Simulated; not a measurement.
# Reactions and rearrangements of defects in Al (fcc): r2SCAN from PBE

Each row is products less reactants as written, or the first named less the second. Values in eV. V_X is an empty X site, X_Y an X atom on a Y site, X_i an atom off the sites. Al atoms that a row leaves unbalanced are counted as bulk Al. "Amid 12 Al" gives the site's neighbours in the perfect crystal; in the pairs at 2.8 to 3.0 Å one of them is the solute. Rows that turn metallic or change their spin order or moment between the two levels are left out.

Plane-wave PAW calculations with the program, its PAW set soft_1, cutoff 420 eV, 500 eV for r2SCAN. The structures are at rest with PBE, within the held lattices; other levels are single points on them. Neutral cells; Fermi-Dirac smearing of at most 0.10 eV in the solids, energies taken to zero width. The lattices are those relaxed with PBE, so at other levels the solids can be strained, which adds to the spread. A dispersion term (D3(BJ), or D4 for r2SCAN) was computed beside these levels and is taken off wherever the name lacks it. Space groups of crystals are read within 0.01 Å. Static lattices, no vibrational contributions. Spin-orbit coupling is left out. No correction for cell size.
- A cell is symmetric and got no random move, so less symmetric positions weren't tried (all rows).
- A relaxation starts from a structure prepared with the learned potential CHGNet (all rows).
- A relaxation runs on a coarser mesh than the energies (all rows).

```csv
system,spin state with PBE,PBE,r2SCAN
"1. [Os_Al] → [Os_Al + V_Al; V_Al amid 12 Al; 3.0 Å apart], 64 sites",solids without spin,0.69,0.88
"2. Al:V_Al + Zr_Al (V_Al amid 12 Al; 2.8 Å apart) less Al:V_Al + Zr_Al (V_Al amid 12 Al; 4.0 Å apart), 64 sites",solids without spin,0.29,…
"3. Al:Mo_Al + V_Al (V_Al amid 12 Al; 3.0 Å apart) less Al:Mo_Al + V_Al (V_Al amid 12 Al; 4.0 Å apart), 64 sites",solids without spin,0.35,0.40
"4. Al:V_Al + Zn_Al (V_Al amid 12 Al; 2.8 Å apart) less Al:V_Al + Zn_Al (V_Al amid 12 Al; 4.0 Å apart), 64 sites",solids without spin,-0.04,-0.05
"5. [Ni_Al] → [Ni_Al + V_Al; V_Al amid 12 Al; 3.0 Å apart], 64 sites",no moments,0.68,0.87
"6. [Si_Al] and [V_Al] → [Si_Al + V_Al; V_Al amid 12 Al; 2.8 Å apart], 64 sites",solids without spin,-0.09,-0.12
"7. Al:Ru_Al + V_Al (V_Al amid 12 Al; 3.0 Å apart) less Al:Ru_Al + V_Al (V_Al amid 12 Al; 4.0 Å apart), 64 sites",solids without spin,0.11,0.14
"8. [Ti_Al] → [Ti_Al + V_Al; V_Al amid 12 Al; 2.9 Å apart], 64 sites",solids without spin,0.95,1.14
```

### Question
Fit a straight line of the r2SCAN value against the PBE value to the complete rows and predict the withheld entry. Take the line through the origin.

### Answer
With x = the PBE value and y = the r2SCAN value, the seven complete rows give Σx = 2.65, Σy = 3.26, Σx² = 1.9853, Σxy = 2.4500. A row's sign hangs on the direction in which it is written, so the line goes through the origin, with slope b = Σxy/Σx² = 1.234. The fitted rows themselves scatter about the line by 0.02 eV (root mean square; median size 0.03), most for row 8 (-0.03). For row 2, x = 0.29 gives y = (1.234) × (0.29) = 0.36 eV. The run itself gives 0.29 eV, so the line misses by 0.07 eV.
